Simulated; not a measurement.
Results of PBE-D3(BJ) (PAW) for L1₂ (Cu3Au-type) Pt₃Co.

Numerical settings: plane-wave cutoff 520 eV, 14×14×14 k mesh, Fermi–Dirac smearing 0.05 eV, spin-polarised with parallel moments, scalar-relativistic PAW data made under PBE.

Computed at the level's own relaxed cell.

Task: Estimate the lattice parameter a, bulk modulus, pressure derivative B′ of the bulk modulus, volume per atom and magnetic moment (largest site, within a sphere) that the calculation returns.

Result: 
* **lattice parameter a**: 3.843 Å
* **bulk modulus**: 253 GPa
* **pressure derivative B′ of the bulk modulus**: 5.3
* **volume per atom**: 14.19 Å³/atom
* **magnetic moment (largest site, within a sphere)**: 1.95 μB

The run finds no gap.

Moments are spin moments.

Spin–orbit coupling is not included.

Static lattice: no zero-point or thermal effects.

Cost on a shared machine: very roughly 8 core-minutes.
